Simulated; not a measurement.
Cl on the 1x1 (110) surface of bcc W, one in a 2x1 cell, energies for each (14.3 Å²). The Cl atoms stand only 2.8 Å apart along rows, so their mutual repulsion weakens the binding against that of a lone Cl. Energies are against ½ Cl2(g), without zero-point or thermal terms; each row is named by its start. Symmetry held Cl on the top and bridge sites during relaxation, so these need not be minima. The 2.8 Å bridge is the one along the close-packed Cl rows; the bridge across them, which differs at this coverage, was not tried.

These are PBE (plane waves to 420 eV, PAW) values and carry that method's errors.

**Question.** Which site binds most strongly?
A. top W
B. bridge W-W (span 3.2 Å)
C. hollow W-W-W
D. bridge W-W (span 2.8 Å)

**Answer.** C, hollow W-W-W. Adsorption energies: hollow W-W-W -2.08 eV; bridge W-W (span 2.8 Å) -1.88 eV; top W -1.66 eV; bridge W-W (span 3.2 Å) -1.57 eV.
